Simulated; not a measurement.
Cost and result by functional for the ionisation potential of the (100) surface of tetragonal PbTiO3 in its 1x1 cell (cut with top plane O + Pb, bottom plane O + Pb), relaxed from an ideal cut (the real face may reconstruct), outermost plane spacing 1.92 Å in the ideal cut (one of several cuts of this face), with 1 Pb, 1 O a cell over the bulk's ratio, in the program (plane waves, PAW). Single points on the PBE structure, on one kind of machine; costs are rough ratios of the slab run's core time (references not counted) to the cheapest single point. r2SCAN's cost holds its higher cutoff (500 against 420 eV). Differences are taken against HSE06 for comparison alone: no measured value is at hand, so the table doesn't rank accuracy. HSE06 ran on a coarser k-mesh, which lowers its cost and may carry part of its shift.

Slab: 17 atoms, O10Pb4Ti3, 11.5 Å thick at the start; in-plane cell 3.84 x 4.78 Å, held at PBE's bulk lattice, whose polar c axis is far too long against the real crystal's, so all rows are for this overstretched cell; k 7x6x1, smearing 0.025 eV, dipole-corrected; all atoms relaxed; symmetry of the start imposed; no spin, no spin-orbit, no U. These notes are the PBE run's.

```
functional                     relative cost  ionisation potential (eV)  less HSE06 (eV)
-----------------------------  -------------  -------------------------  ---------------
RPBE                                       1                       4.48            -0.75
LDA                                        1                       4.97            -0.26
PBEsol                                     1                       4.68            -0.54
r2SCAN                                     2                       4.87            -0.36
HSE06                                     10                       5.23             0.00
PBE (the relaxed run's value)              –                       4.62            -0.61
```

The values span 0.75 eV, while the single points' costs differ by a factor of roughly 10. Differences are of unrounded values.

The program is a first-principles code.
